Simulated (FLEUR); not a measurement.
Input and output of a self-consistent single point for CuNi₃N (Pm-3m, 5 atoms in the cell) (FLEUR).

Computed with LDA (Vosko-Wilk-Nusair), all-electron FLAPW (FLEUR), scalar-relativistic valence in FLEUR.

The change in words: lattice scaled by 0.98. Reference geometry:
```
CuNi3N
1.0
    3.70213     0.00000     0.00000
    0.00000     3.70213     0.00000
    0.00000     0.00000     3.70213
Cu Ni N
1 3 1
Cartesian
  0.00000   0.00000   0.00000
  0.00000   1.85106   1.85106
  1.85106   0.00000   1.85106
  1.85106   1.85106   0.00000
  1.85106   1.85106   1.85106
```
Moments meant for the start (each program seeds them in its own way; μB, in the order of the atoms Cu Ni Ni Ni N): 0.0 2.0 2.0 2.0 0.0.

Reference input (self-consistent single point, DFT, LDA (Vosko-Wilk-Nusair), all-electron FLAPW (FLEUR), scalar-relativistic valence): Kmax = 4.7 1/bohr; GmaxXC = 18.8 1/bohr; xcFunctional = vwn; jspins = 2; l_soc = F; mode = hist; fermiSmearingEnergy = 0.00367493 Htr; mesh (inpgen div1-3) = 9 9 9; inpgen gamma flag = false; Gmax = 18.8 1/bohr; numbands = 0; maxIterBroyd = 99. This run's input differs from it in these lines:

```diff
@@ -3,5 +3,5 @@
 &input film=f /
-6.9960117778 0.0000000000 0.0000000000
-0.0000000000 6.9960117778 0.0000000000
-0.0000000000 0.0000000000 6.9960117778
+6.8560907863 0.0000000000 0.0000000000
+0.0000000000 6.8560907863 0.0000000000
+0.0000000000 0.0000000000 6.8560907863
 1.0
@@ -47,5 +47,5 @@
          <bravaisMatrix>
-            <row-1>    6.9960117777999997     0.0000000000000000     0.0000000000000000</row-1>
-            <row-2>    0.0000000000000000     6.9960117777999997     0.0000000000000000</row-2>
-            <row-3>    0.0000000000000000     0.0000000000000000     6.9960117777999997</row-3>
+            <row-1>    6.8560907863000002     0.0000000000000000     0.0000000000000000</row-1>
+            <row-2>    0.0000000000000000     6.8560907863000002     0.0000000000000000</row-2>
+            <row-3>    0.0000000000000000     0.0000000000000000     6.8560907863000002</row-3>
          </bravaisMatrix>
```

The program printed (abridged):

```
 Iteration:     1   Distance:     109.02939753 me/bohr^3
 Iteration:     2   Distance:      39.12564900 me/bohr^3
 Iteration:     3   Distance:      38.19342354 me/bohr^3
 Iteration:     4   Distance:      31.62762956 me/bohr^3
 Iteration:     5   Distance:      28.13511185 me/bohr^3
   [... 21 lines left out ...]
 Iteration:    27   Distance:       0.00009111 me/bohr^3
 Iteration:    28   Distance:       0.00002762 me/bohr^3
 Iteration:    29   Distance:       0.00002220 me/bohr^3
 Iteration:    30   Distance:       0.00000239 me/bohr^3
 Run finished successfully
 Stop message:
   Structural relaxation: Done

[file out, last iteration]
             iter=     31
[...]
          total density-effective poten   -9.9310196945E+03
          total charge density-energy d   -2.5512809424E+02
 Updated energy parameters for spin:           1
 Updated energy parameters for spin:           2
[...]
 fermi energy and band-weighting factors:
    1.208199

[...]
FERMIE:
          first approx. to ef    (T=0)  :   0.424127 htr   (energy of the highest occ. eigenvalue)
          number of occ. states  (T=0)  :       2249
          first approx. to seigv (T=0)  : -20.756297 htr
          sum of weights of occ. states :  64.002743
          sum of semicore charge        :   0.000000 e
FERHIS:  Fermi-Energy by histogram:
          bandgap                     :   0.000000 htr
   [... lines left out ...]
          charge neutrality (T=0)     :   0.002743    (zero if the highest occ. eigenvalue is "entirely" occupied)
     EF_NEWTON:  Adjust Fermi-Energy by Newton-Method.
 Direct bandgap for spin            1 :    7.2308625815346028E-003  Htr
 Direct bandgap for spin            2 :    7.2308631906984333E-003  Htr
 ---->    free energy=                     -6262.1322298528 htr
   [... lines left out ...]
 TOTAL FORCE FOR ATOM TYPE=  1  X=  0.000   Y=  0.000   Z=  0.000
                       FX_TOT= 0.000000 FY_TOT= 0.000000 FZ_TOT= 0.000000
 TOTAL FORCE FOR ATOM TYPE=  2  X=  0.000   Y=  3.428   Z=  3.428
                       FX_TOT= 0.000000 FY_TOT= 0.000000 FZ_TOT= 0.000000
 TOTAL FORCE FOR ATOM TYPE=  3  X=  3.428   Y=  3.428   Z=  3.428
                       FX_TOT= 0.000000 FY_TOT= 0.000000 FZ_TOT= 0.000000
 Structural relaxation: Done
```

The run converged in 30 iterations. FLEUR gives forces in its relaxation mode, with a further iteration, so its stop message speaks of a relaxation. Against the reference run the free energy falls by 10.7 meV/atom.

The starting cell comes from a database of computed structures (which also holds hypothetical and non-ambient phases and stackings), without a prior relaxation at this level. For this run, on top of that: lattice scaled by 0.98. The starting moments vanished: the run ended non-magnetic, which need not be the lowest state. Values depend on the basis (sphere radii, cutoffs, local orbitals), which need not be converged. The log's line on a gap gives a spacing of levels on this mesh, which the program prints for metals too.

Cost on one core of a shared machine: roughly 8 min.
